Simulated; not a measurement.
**Pressure series in LiOsO3**

The reference is LiOsO$_{3}$ (space group R3c, No. 161; a = 5.0296 Å, c = 13.2190 Å (hexagonal axes); a cell from a computed database, its experimental status unchecked).

Cell and atoms are relaxed at each pressure.

Computed with PBEsol, no spin-orbit coupling.

```csv
case,c/a ratio,lattice parameter a
base,2.628,5.030 Å
pressure −2 GPa,2.625,5.052 Å
pressure −1 GPa,2.626,5.041 Å
pressure 0.3 GPa,2.628,5.027 Å
pressure 0.7 GPa,2.629,5.023 Å
pressure 1.5 GPa,2.631,5.013 Å
pressure 3 GPa,2.634,4.997 Å
pressure 5 GPa,2.638,4.977 Å
pressure 7.5 GPa,(withheld),(withheld)
pressure 10 GPa,2.650,4.928 Å
```

Task: Complete the table.

Result: 
- pressure 7.5 GPa, c/a ratio: 2.644
- pressure 7.5 GPa, lattice parameter a: 4.952 Å

Load acts through the strain it causes; cell and atoms are relaxed under it. Relaxations started from symmetric cells, and stability against distortions was not tested. Competing phases were not computed, and the real material may leave this structure well within this range. Starting moments died away, wholly or in part, for the base; another magnetic solution may exist. No Hubbard U is applied, and correlation can decide whether such a compound is a metal. The final runs are not spin-polarised.
